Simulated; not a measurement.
# Effective masses and thermopower of CdS under load (space group F-43m)

```
CELL_PARAMETERS angstrom
      0.00000     2.90897     2.90897
      2.90897     0.00000     2.90897
      2.90897     2.90897     0.00000
ATOMIC_POSITIONS crystal
  Cd 0.00000 0.00000 0.00000
  S  0.25000 0.25000 0.25000
```

All values below come from r2SCAN with spin-orbit coupling, rigid bands (plane waves, PAW). Condition of this run: hydrostatic pressure 2 GPa (the target of the relaxation). Cell: cell and atoms relaxed with r2SCAN, then loaded as said.

```
Quantity                                                                                                                                                       Result
---------------------------------------------------------------------------------------------------------------------------------------  ----------------------------
band gap                                                                                                                                                      1.60 eV
electron conductivity mass (300 K, dilute)                                                                                                                   0.169 mₑ
hole conductivity mass (300 K, dilute)                                                                                                                        0.94 mₑ
effective density of states N_c (300 K)                                                                                                                   1.7e18 cm⁻³
effective density of states N_v (300 K)                                                                                                                   6.2e19 cm⁻³
density-of-states mass, electrons                                                                                                                            0.166 mₑ
density-of-states mass, holes                                                                                                                                 1.83 mₑ
Seebeck coefficient, n-type 1e19 cm⁻³, 300 K                                                                                                                 -99 μV/K
best n-type power factor at 300 K for τ = 10 fs (best axis; densities from 1e16 to 1e21 cm⁻³ tried, whether or not they can be reached)  1.53 μW/(cm·K²) at 1e19 cm⁻³
Seebeck coefficient, p-type 1e19 cm⁻³, 300 K                                                                                                                 398 μV/K
best p-type power factor at 300 K for τ = 10 fs (best axis; densities from 1e16 to 1e21 cm⁻³ tried, whether or not they can be reached)  16.6 μW/(cm·K²) at 3e20 cm⁻³
```

Rigid bands; masses and Seebeck coefficients take one relaxation time τ for all states and one kind of carrier; polarons and phonon drag are left out.

CdS under load (space group F-43m) is not the form stable at room temperature and pressure; it is a metastable, high-pressure, high- or low-temperature or hypothetical form.
